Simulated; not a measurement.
The reference is Si in the diamond structure (space group Fd-3m, No. 227; a = 5.470 Å). Axes: x, y, z lie along the cube axes.

The values are results of PBE (PAW, scalar-relativistic without spin-orbit coupling), not measurements.

Now apply this change: uniaxial strain ε_zz = −0.50 %, all other strain components held at zero; the atoms relax in the strained cell.

### Question
Predict the stress tensor and what it implies for the stiffness.

### Answer
Stress of the strained cell less that of the base (GPa, compression positive):
```
   0.29    0.00    0.00
   0.00    0.29    0.00
   0.00    0.00    0.77
```

Then −Δσ_ii/ε with ε = -0.0050 gives relaxed-ion elastic constants: C33 ≈ 154 GPa, C13 ≈ 58 GPa and C23 ≈ 58 GPa.

Whether these cells are dynamically stable was not tested.
